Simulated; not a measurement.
A bare LiF wire along [100], square section, 18 atoms a period, relaxed period 3.790 Å, atoms relaxed at each strain.

| strain | energy (meV a period) | axial force (nN) |
|---|---|---|
| -0.015 | +17.8 | -1.06 |
| +0.015 | +15.8 | +0.89 |

Computed with PBE (plane waves to 420 eV, PAW). Mesh 1×1×8. No spin polarisation. Periodic along z alone, with about 11 Å of vacuum beside it. An idealised model, cut from the bulk lattice. Only distortions within the start's symmetry and period were free. Buckling under compression is shut out by symmetry and the short period. Energies are free energies at a Fermi–Dirac width of 0.02 eV, from the unstrained cell.

Largest distance between nuclei across the axis 5.7 Å.

**Question.** Work out the axial stiffness dF/dε in two ways, and what it means for a modulus.

**Answer.** From the forces: (+0.89 − (-1.06))/0.030 = 65.0 nN. From the energies: (E₊ + E₋)/(ε² c) = 0.0336 eV/(0.015² × 3.790 Å) = 39.40 eV/Å = 63.1 nN. The two agree to within 3 %. A modulus needs an area, which is a convention at this size: a disc as wide as the nuclei (5.7 Å) gives 255 GPa, one 2.5 Å wider 123 GPa.
